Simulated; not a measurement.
Base system: TaS$_{2}$ in the CdI2 type structure (space group P-3m1, No. 164; a = 3.2747 Å, c = 5.5877 Å; layered, stacked along the Cartesian z axis).

Structures relaxed with DFT with PBEsol-D3(BJ), PAW potentials and a 420 eV plane-wave cutoff, without spin-orbit coupling.

Base:

Simulated powder pattern, Cu Kα1, λ = 1.54056 Å (kinematic, ideal powder, no thermal factors, no anomalous dispersion; the 10 strongest lines at most, above 2 %, up to 2θ = 90°):

```
2θ (°)  I/Imax (%)    hkl
------  ----------  -----
15.85           85  (001)
31.52           39  (100)
35.47          100  (011)
45.54           59  (102)
56.13           21  (110)
58.71           19  (111)
59.31           18  (103)
68.17           15  (201)
75.06           14  (022)
77.57           13  (113)
```

Now apply this change: a fraction x = 0.25 of the S sites is given to O, ordered in a cell of 6 atoms (starting symmetry Cm) and fully relaxed.

Starting cell:

```
Ta2S3O
1.0
   -3.18937     0.00000     0.00000
    0.00000    -5.52414     0.00000
    1.59468     2.76207     5.44214
Ta O S
2 1 3
Direct
  0.00000   0.00000   0.00000
  0.50000   0.50000   0.00000
  0.13872   0.80539   0.27745
  0.63872   0.30539   0.27745
  0.86128   0.19461   0.72255
  0.36128   0.69461   0.72255
```

### Question
How do the reflections move or split?

### Answer

Simulated powder pattern, Cu Kα1, λ = 1.54056 Å (kinematic, ideal powder, no thermal factors, no anomalous dispersion; the 10 strongest lines at most, above 2 %, up to 2θ = 90°):

```csv
2θ (°),I/Imax (%),hkl
15.75,100,(200)
31.80,11,(400)
32.12,28,(1 1 -1)
32.44,13,(2 0 -2)
35.85,17,(111)
36.02,24,(002)
36.08,48,(3 1 -1)
45.64,22,(311)
46.02,17,(5 1 -1)
57.67,13,(3 1 -3)
```

The indices refer to each structure's own conventional cell; one index is shown for lines that coincide. The space group is now Cm (No. 8).

These are small ordered cells, not random alloys; other orderings at the same x differ. Stability against distortions was not tested. No Hubbard U is applied, and correlation can decide whether such a compound is a metal. All final runs are without spin polarisation. An odd electron count without spin: TaS2.
